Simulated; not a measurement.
Surface energy of the (110) surface of Ti3AlC in its 1x1 cell (cut with top plane Al + C + Ti, bottom plane 2 Ti), outermost plane spacing 1.48 Å in the ideal cut, worked from total energies, which count from the potentials' own zero.

The numbers are results of PBE (plane waves to 420 eV, PAW), not measurements.

Slab: 20 atoms, C4Al4Ti12, 10.3 Å thick at the start (thin: gaps and levels are the slab's own); k 9x7x1, smearing 0.1 eV, dipole-corrected; all atoms relaxed; held to the start's symmetry, so lower structures may exist; no spin, no spin-orbit, no U.

```json
[
 {"quantity": "slab, C4Al4Ti12", "value": "-33153.9247 eV"},
 {"quantity": "bulk cell, CAlTi3, on the slab's in-plane mesh", "value": "-8290.4636 eV"},
 {"quantity": "area of one face", "value": "24.698 Å²"}
]
```

What surface energy follows, as the mean over the slab's two faces?

the slab holds N = 4 bulk cells, so E(slab) − N·E(bulk) = 7.930 eV. Divided by 2A = 49.40 Å² this is 160.5 meV/Å², and with 1 eV/Å² = 16.02 J/m², γ = 2.57 J/m².
